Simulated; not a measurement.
**Convergence series on Ba₂BiSb₂ (Immm, 5 atoms in the cell)**

```cif
data_Ba2BiSb2
_chemical_formula_sum 'Bi1 Ba2 Sb2'
_space_group_name_H-M_alt 'P 1'
_space_group_IT_number 1
_cell_length_a 6.71151
_cell_length_b 6.71151
_cell_length_c 6.71151
_cell_angle_alpha 138.071
_cell_angle_beta 110.118
_cell_angle_gamma 84.956
loop_
_space_group_symop_operation_xyz
  'x, y, z'
loop_
_atom_site_label
_atom_site_type_symbol
_atom_site_fract_x
_atom_site_fract_y
_atom_site_fract_z
_atom_site_occupancy
Bi1 Bi 0.00000 0.00000 0.00000 1
Ba1 Ba 0.72021 0.22021 0.50000 1
Ba2 Ba 0.27979 0.77979 0.50000 1
Sb1 Sb 0.70160 0.50000 0.20160 1
Sb2 Sb 0.29840 0.50000 0.79840 1
```

Level of theory: PBEsol, default PAW files made with PBE (plane waves).

The starting cell comes from a database of published, mostly measured structures (it also holds non-ambient and calculated ones), without a prior relaxation at this level. The program's pressure includes its estimate of the finite-basis (Pulay) stress.

Held fixed: hamiltonian.xc = pbesol; hamiltonian.pseudopotentials = {kind: paw} (the program's default PAW files); scf.occupations.method = gaussian; scf.occupations.width = 0.0073 Ry.

ΔF is the free energy per atom less that of the last row (16 16 16).

```csv
kpoints.mp_grid.grid,ΔF (meV/atom),pressure (GPa),largest force (eV/Å),k-points,iterations
1 1 1,759.4,2.49,1.026,1,9
2 2 2,6.7,-1.09,0.189,5,7
3 3 3,-20.1,-1.14,0.071,8,7
4 4 4,-0.78,-1.08,0.029,18,7
5 5 5,2.7,-1.09,0.076,27,7
6 6 6,0.36,-1.11,0.018,46,7
7 7 7,-0.48,-1.11,0.031,64,7
8 8 8,-0.65,-1.10,0.047,95,7
9 9 9,-0.49,-1.10,0.046,125,7
11 11 11,0.24,-1.10,0.030,216,7
13 13 13,0.05,-1.10,0.037,343,7
16 16 16,0.00,-1.10,0.040,621,7
```

Energy within 5 meV/atom of the last row: from kpoints.mp_grid.grid = 4 4 4 on; the one before it is off by 20 meV/atom.

Pressure within 0.5 GPa of the last row: from kpoints.mp_grid.grid = 2 2 2 on; the one before it is off by 3.6 GPa. The value it settles on is -1.1 GPa at this level of theory and with the other settings as held.

Left out of this page: 1 run of the series stopped by limits of time or memory.

Keys are those of the program.
